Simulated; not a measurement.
A 97-atom cell of Ge interstitial in wurtzite GaN, charge 0, off equilibrium (a step of a relaxation). These are PBE, PAW (plane waves to 420 eV) values and carry that method's errors. 2×2×2 shifted k-points, no spin polarisation. The relaxation began from the geometry relaxed at the charge before, with small random moves. Other starts of this defect can end lower.

```
97
Lattice="9.655 0.000 0.000 0.000 11.149 0.000 0.000 0.000 10.486" Properties=species:S:1:pos:R:3 pbc="T T T"
Ga    -0.086     1.931     5.255
Ga    -0.032     3.836     2.673
Ga     1.580     1.117     2.860
Ga     1.601     4.662     5.274
N     -0.011     2.036     2.064
N     -0.028     3.787     4.645
N      1.591     1.038     4.791
N      1.601     4.698     1.978
Ga     0.022     1.813    10.490
Ga    -0.025     3.721     7.904
Ga     1.604     1.037     7.690
Ga     1.592     4.641    10.493
N     -0.071     1.893     7.195
N     -0.031     3.714     9.877
N      1.622     1.127     9.561
N      1.602     4.630     7.245
Ga    -0.034     7.355     5.268
Ga    -0.160     9.230     2.863
Ga     1.593     6.544     2.604
Ga     1.596    10.227     5.161
N     -0.025     7.479     1.986
N     -0.095     9.247     4.786
N      1.587     6.508     4.571
N      1.543    10.264     2.800
Ga     0.003     7.463    10.450
Ga    -0.093     9.232     7.678
Ga     1.605     6.486     7.890
Ga     1.827    10.069     9.689
N     -0.012     7.345     7.203
N     -0.135     9.150     9.563
N      1.613     6.500     9.861
N      1.632    10.205     7.274
Ga     3.266     1.925     5.269
Ga     3.203     3.750     2.613
Ga     4.798     0.938     2.596
Ga     4.822     4.655     5.252
N      3.166     1.865     1.974
N      3.203     3.756     4.590
N      4.815     0.945     4.569
N      4.823     4.640     1.986
Ga     3.182     1.835    10.445
Ga     3.221     3.733     7.902
Ga     4.828     0.944     7.891
Ga     4.835     4.642    10.505
N      3.276     1.903     7.199
N      3.227     3.737     9.874
N      4.820     0.929     9.863
N      4.830     4.648     7.224
Ga     3.209     7.385     5.231
Ga     3.201     9.289     2.707
Ga     4.805     6.494     2.617
Ga     4.835    10.252     5.247
N      3.207     7.463     1.972
N      3.255     9.259     4.703
N      4.825     6.497     4.592
N      4.741    10.229     1.957
Ga     3.240     7.428    10.469
Ga     3.357     9.201     7.666
Ga     4.832     6.489     7.894
Ga     4.824    10.204    10.463
N      3.219     7.340     7.174
N      3.496     9.113     9.572
N      4.851     6.481     9.858
N      4.885    10.266     7.186
Ga     6.423     1.861     5.236
Ga     6.428     3.705     2.626
Ga     8.099     0.910     2.590
Ga     8.004     4.665     5.276
N      6.446     1.833     1.993
N      6.420     3.716     4.601
N      8.023     0.928     4.558
N      8.001     4.686     1.986
Ga     6.442     1.864    10.494
Ga     6.421     3.708     7.883
Ga     8.011     0.951     7.877
Ga     8.024     4.644    10.508
N      6.413     1.874     7.202
N      6.424     3.714     9.850
N      8.026     0.970     9.821
N      8.017     4.650     7.247
Ga     6.409     7.442     5.271
Ga     6.318     9.276     2.639
Ga     7.998     6.523     2.618
Ga     7.953    10.248     5.258
N      6.388     7.431     1.980
N      6.387     9.282     4.608
N      7.996     6.509     4.595
N      7.905    10.139     2.069
Ga     6.433     7.462    10.495
Ga     6.444     9.310     7.915
Ga     8.025     6.496     7.907
Ga     8.153    10.241    10.497
N      6.426     7.447     7.248
N      6.490     9.329     9.885
N      8.031     6.496     9.873
N      7.991    10.266     7.198
Ge     0.961    -0.524     1.006
```

Problem. Which atoms (counted from 1) feel the largest forces, and how much energy is released by the end of this relaxation?

Solution. 
```csv
atom,Fx,Fy,Fz,size (eV/Å)
Ga28,1.15,-0.79,-2.68,3.02
Ge97,-1.52,0.87,2.24,2.84
N15,0.08,-0.57,1.36,1.47
N88,1.15,0.74,-0.47,1.45
N30,0.59,0.58,1.04,1.33
N5,0.15,-1.23,-0.35,1.28
```
Relaxation lowers the energy by 0.83 eV.
